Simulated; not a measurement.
```
MgS
1.0
   -0.02325     2.57684     2.59828
    2.57684    -0.02325     2.59828
    2.55359     2.55359     0.00000
Mg S
1 1
Direct
  0.00000   0.00000   0.00000
  0.50000   0.50000   0.50000
```

All values below come from PBEsol with spin-orbit coupling, rigid bands (plane waves, PAW). Condition of this run: uniaxial stress along [110] of 2 GPa (compression positive) (the target of the relaxation). Cell: cell and atoms relaxed with PBEsol, then loaded as said.

Problem. Predict the electron conductivity mass (n e² τ/σ) at 300 K, by direction if it differs.

Solution. 0.37 (x), 0.37 (y), 0.32 (z) mₑ.

Problem. Predict the diagonal elements of the hole conductivity mass tensor (n e² τ times the inverse of the full tensor σ) at 300 K, with x, y and z along the cubic axes.

Solution. 2.2 (xx), 2.2 (yy), 1.10 (zz) mₑ. The tensor also has a large xy element, so x and y are not its principal axes: in the plane, holes are lightest along [110], the stress axis, and heaviest across it.

Problem. And the band gap?

Solution. 2.64 eV at this level; semilocal functionals usually fall short of the measured gap.

Rigid bands, one relaxation time for all states, no polarons.
